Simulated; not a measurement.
What Li interstitial (started 1.60 Å from the nearest host atom) does to Mo

Start from a 12-atom supercell of Mo in the bcc (W type) structure (space group Im-3m, No. 229; a = 3.161 Å) at its relaxed geometry.

The change: a neutral Li interstitial (started 1.60 Å from the nearest host atom), atoms relaxed at fixed cell.

The values are results of PBE (plane waves to 420 eV, PAW, no spin-orbit coupling), earlier PAW set, not measurements. Γ-centred 7×7×5 mesh, Fermi–Dirac width 0.05 eV.

```json
{
  "pressure": "16.7 GPa (base 0.3 GPa)",
  "largest_displacement_of_a_host_atom_from_its_site_in_the_perfect_cell": "0.58 Å",
  "final_site_of_the_added_atom": "14 Mo at 1.94–3.48 Å"
}
```

Cost of the whole job for the changed cell (relaxation, final SCF and bands): roughly 28 core-minutes.

The cell is small, so the values are those of an ordered compound at a high defect concentration; dilute-limit values will differ. The defect started at a general position without symmetry (P1) and relaxed to a cell of space group C2/m. The final runs are not spin-polarised. The defect cell is not spin-polarised.

The program is an electronic-structure code.
